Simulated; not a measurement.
Starting structure for Al on monolayer 1H WS2, one in a 3x3 cell, started at the site 'over W at depth 1.6 Å'.

Host crystal: monolayer 1H WS2, with a band gap (PBE, scalar-relativistic without spin-orbit coupling).

```
CELL_PARAMETERS angstrom
      9.56220     0.00000     0.00000
     -4.78110     8.28111     0.00000
      0.00000     0.00000    22.50000
ATOMIC_POSITIONS crystal
  W  0.11111 0.22222 0.50000
  W  0.11111 0.55556 0.50000
  W  0.11111 0.88889 0.50000
  W  0.44444 0.22222 0.50000
  W  0.44444 0.55556 0.50000
  W  0.44444 0.88889 0.50000
  W  0.77778 0.22222 0.50000
  W  0.77778 0.55556 0.50000
  W  0.77778 0.88889 0.50000
  S  0.22222 0.11111 0.56983
  S  0.22222 0.44444 0.56983
  S  0.22222 0.77778 0.56983
  S  0.55556 0.11111 0.56983
  S  0.55556 0.44444 0.56983
  S  0.55556 0.77778 0.56983
  S  0.88889 0.11111 0.56983
  S  0.88889 0.44444 0.56983
  S  0.88889 0.77778 0.56983
  S  0.22222 0.11111 0.43017
  S  0.22222 0.44444 0.43017
  S  0.22222 0.77778 0.43017
  S  0.55556 0.11111 0.43017
  S  0.55556 0.44444 0.43017
  S  0.55556 0.77778 0.43017
  S  0.88889 0.11111 0.43017
  S  0.88889 0.44444 0.43017
  S  0.88889 0.77778 0.43017
  Al 0.11111 0.22222 0.63294
```

The numbers are results of PBE (plane waves to 420 eV, PAW), not measurements.

Set-up: 28 atoms; mesh 2x2x1; 0.01 eV smearing; dipole correction on; 1 atoms held, the rest relaxed; held to the part of the start's symmetry that mesh and held atoms allow; spin-polarised, no spin-orbit, no U, no dispersion correction. Held atoms (counted from 1): 5.

Problem. Which atoms move most when this structure relaxes, how far, and what energy is gained?

Solution. the energy falls by 0.45 eV. The run ends with a moment of 1.0 μB a cell, a value that depends on the mesh. At the end it is bonded to 3 S. In PBE it is, or lies within 0.03 eV of, the lowest of the starts that converged. Moves over a fifth of the largest (Å, atoms counted from 1):

| atom | Δx | Δy | Δz |
|---|---|---|---|
| Al28 | -0.02 | 0.00 | 0.41 |

Path of the relaxation:

```
step  E − E_final (eV)  largest force component (eV/Å)
----  ----------------  ------------------------------
1                0.452                           2.236
2                0.179                           1.176
3                0.034                           0.371
4                0.013                           0.280
5                0.000                           0.017
6                0.000                           0.017
```
